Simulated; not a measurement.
## What uniaxial strain ε_yy = −0.57 % does to Cs2AgBiBr6

The reference is Cs₂AgBiBr₆ (space group Fm-3m, No. 225; a = 11.4770 Å). Axes: x, y, z lie along the cube axes.

It is then changed as follows: uniaxial strain ε_yy = −0.57 %, all other strain components held at zero; the atoms relax in the strained cell.

The values are results of PBE (PAW; 420 eV plane waves; without spin-orbit coupling), not measurements. Γ-centred 5×5×5 mesh, Fermi–Dirac width 0.05 eV.

```tsv
quantity	base	changed	shift
volume per atom	37.79 Å³	37.58 Å³	-0.215 Å³
space group	Fm-3m (No. 225)	I4/mmm (No. 139)	–
shortest interatomic distance	2.854 Å	2.827 Å	-0.027 Å
energy relative to the base (free energy F)	0 meV/atom	+0.1 meV/atom	+0.1 meV/atom
pressure (mean of the normal stresses, compression positive)	0.00 GPa	0.12 GPa	+0.12 GPa
band gap	1.32 eV	1.29 eV	-0.03 eV
gap character	–	indirect, M → N	–
smallest direct gap	2.30 eV	2.31 eV	+0.01 eV
electron mass	0.35 mₑ along k, 0.26 mₑ across (at L)	0.35 mₑ along k, 0.26 mₑ across (at L)	–
hole mass	0.21 mₑ along k, 0.81 mₑ across (at X)	0.20 mₑ along k, 0.77 mₑ across (at X)	–
largest internal atomic displacement	–	0.011 Å	–
stress (xx, yy, zz, yz, xz, xy; compression positive)	–	(0.09, 0.19, 0.09, 0.00, 0.00, 0.00) GPa	–
```

Final structure:

```
CELL_PARAMETERS angstrom
      0.00000     5.70577     5.73848
      5.73848     0.00000     5.73848
      5.73848     5.70577     0.00000
ATOMIC_POSITIONS crystal
  Cs 0.25000 0.25000 0.25000
  Cs 0.75000 0.75000 0.75000
  Ag 0.50000 0.50000 0.50000
  Bi 0.00000 0.00000 0.00000
  Br 0.74882 0.25118 0.25118
  Br 0.25118 0.74882 0.74882
  Br 0.25231 0.74769 0.25231
  Br 0.74769 0.25231 0.74769
  Br 0.25118 0.25118 0.74882
  Br 0.74882 0.74882 0.25118
```

With Bi present, leaving out spin-orbit coupling can change the band edges. Masses are band curvatures over ±0.01 Å⁻¹ around the edge. Along k means along the line from Γ to the band edge. Whether these cells are dynamically stable was not tested. Labels are those of the standard path for the cell's own space group.
